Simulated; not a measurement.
Related cells compared by their work function (top / bottom face where they differ).

Cell A: a slab of Ir (fcc, Fm-3m) cut along (111), 21 atoms, hexagonal cell of 5.48 Å (26.0 Å²), symmetry P3m1 within 0.02 Å, 10.6 Å thick under 16 Å of vacuum, in-plane vectors held at the crystal's; planes from bottom to top: Ir4 × 5 | F; added, foreign or displaced atoms, above the top plane: F bound to 3 Ir at 2.34 Å; spin state with PBE: run without spin, k-point mesh 10×10×1.
```yaml
crystal:
  lattice:
    - [5.47502, 0.00000, 0.00000]
    - [2.73751, 4.74151, 0.00000]
    - [0.00000, 0.00000, 26.24176]
  atoms:
    - { symbol: Ir, position: [0.83333, 0.33333, 0.30625] }
    - { symbol: Ir, position: [0.33332, 0.33336, 0.30607] }
    - { symbol: Ir, position: [0.83336, 0.83332, 0.30607] }
    - { symbol: Ir, position: [0.33332, 0.83332, 0.30607] }
    - { symbol: Ir, position: [0.99986, 0.00028, 0.38964] }
    - { symbol: Ir, position: [0.50000, 0.00000, 0.38921] }
    - { symbol: Ir, position: [0.99986, 0.49986, 0.38964] }
    - { symbol: Ir, position: [0.50028, 0.49986, 0.38964] }
    - { symbol: Ir, position: [0.16655, 0.16673, 0.47457] }
    - { symbol: Ir, position: [0.66673, 0.16673, 0.47457] }
    - { symbol: Ir, position: [0.16667, 0.66667, 0.47439] }
    - { symbol: Ir, position: [0.66673, 0.66655, 0.47457] }
    - { symbol: Ir, position: [0.83333, 0.33333, 0.56351] }
    - { symbol: Ir, position: [0.33325, 0.33350, 0.55864] }
    - { symbol: Ir, position: [0.83350, 0.83325, 0.55864] }
    - { symbol: Ir, position: [0.33325, 0.83325, 0.55864] }
    - { symbol: Ir, position: [0.99844, 0.00313, 0.64309] }
    - { symbol: Ir, position: [0.50000, 0.00000, 0.64180] }
    - { symbol: Ir, position: [0.99844, 0.49844, 0.64309] }
    - { symbol: Ir, position: [0.50313, 0.49844, 0.64309] }
    - { symbol: F, position: [0.16667, 0.66667, 0.70813] }
```

Cell B: a slab of Ir (fcc, Fm-3m) cut along (111), 6 atoms, hexagonal cell of 2.74 Å (6.5 Å²), symmetry P3m1 within 0.02 Å, 10.5 Å thick under 16 Å of vacuum, in-plane vectors held at the crystal's; planes from bottom to top: Ir × 5 | F; added, foreign or displaced atoms, above the top plane: F bound to 3 Ir at 2.31 Å; spin state with PBE: run without spin, k-point mesh 19×19×1.
```yaml
crystal:
  lattice:
    - [2.73751, 0.00000, 0.00000]
    - [1.36876, 2.37076, 0.00000]
    - [0.00000, 0.00000, 26.24176]
  atoms:
    - { symbol: Ir, position: [0.66667, 0.66667, 0.30518] }
    - { symbol: Ir, position: [0.00000, 0.00000, 0.38860] }
    - { symbol: Ir, position: [0.33333, 0.33333, 0.47348] }
    - { symbol: Ir, position: [0.66667, 0.66667, 0.55971] }
    - { symbol: Ir, position: [0.00000, 0.00000, 0.64004] }
    - { symbol: F, position: [0.33333, 0.33333, 0.70418] }
```

All numbers come from an electronic-structure code, plane waves with PAW, its PAW set soft_1, cutoff 420 eV, 500 eV for r2SCAN. The structures are at rest with PBE, within the held lattices; other levels are single points on them. Neutral cells; Fermi-Dirac smearing of at most 0.10 eV in the solids, energies taken to zero width. The lattices are those relaxed with PBE, so at other levels the solids can be strained, which adds to the spread. Larger cells are relaxed from a start prepared with the learned potential CHGNet till forces fall under 0.03 eV/Å, which some starts already meet. Cells are local rest points, mostly with their start's symmetry. Spin-orbit coupling is left out. No Hubbard U is applied. Values are for these cell sizes. A dispersion term ran beside these levels; it doesn't touch the electrons. Vacuum level less Fermi level; the slabs are metallic.

Problem. Give the work function (top / bottom face where they differ) (eV) at the level r2SCAN, cell by cell.

Solution. 
```json
[
 {"system": "A", "r2SCAN": "6.18 / 5.56"},
 {"system": "B", "r2SCAN": "8.41 / 5.56"}
]
```

With r2SCAN the top face's value of B exceeds that of A by 2.23 eV.

Problem. And at the other levels?

Solution. 
```csv
system,PBE
A,6.06 / 5.52
B,8.02 / 5.52
```

With PBE the top face's value of B exceeds that of A by 1.96 eV.
